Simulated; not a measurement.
```
CELL_PARAMETERS angstrom
      4.06684     0.00000     0.00000
     -2.03342     3.52199     0.00000
      0.00000     0.00000    49.99629
ATOMIC_POSITIONS crystal
  Ge 0.00000 0.00000 0.99990
  Ge 0.00000 0.00000 0.05016
  Ge 0.66667 0.33333 0.06689
  Ge 0.66667 0.33333 0.11668
  Ge 0.33333 0.66667 0.13332
  Ge 0.33333 0.66667 0.18311
  Ge 0.00000 0.00000 0.19984
  Ge 0.00000 0.00000 0.25010
  Ge 0.33333 0.66667 0.26680
  Ge 0.33333 0.66667 0.31653
  Ge 0.66667 0.33333 0.33323
  Ge 0.66667 0.33333 0.38349
  Ge 0.33333 0.66667 0.40022
  Ge 0.33333 0.66667 0.45002
  Ge 0.00000 0.00000 0.46665
  Ge 0.00000 0.00000 0.51645
  Ge 0.66667 0.33333 0.53318
  Ge 0.66667 0.33333 0.58343
  Ge 0.00000 0.00000 0.60014
  Ge 0.00000 0.00000 0.64986
  Ge 0.33333 0.66667 0.66657
  Ge 0.33333 0.66667 0.71682
  Ge 0.00000 0.00000 0.73355
  Ge 0.00000 0.00000 0.78335
  Ge 0.66667 0.33333 0.79998
  Ge 0.66667 0.33333 0.84978
  Ge 0.33333 0.66667 0.86651
  Ge 0.33333 0.66667 0.91677
  Ge 0.66667 0.33333 0.93347
  Ge 0.66667 0.33333 0.98320
```

Calculation: PBE (plane waves to 420 eV, PAW). No spin–orbit coupling; PBE gaps are too small against experiment. Its k-point mesh 12×12×1, Fermi–Dirac width 0.01 eV.

Q: Which polytype is this, and how does it compare with the cubic form?

A: Ge 15R (hcchc), stacking ACBABCBACABACBC, hexagonality 40 %, space group R-3m (a stacking that need not occur in nature); +6.6 meV/atom against 3C, layer spacing over a = 0.8196 (ideal 0.8165).
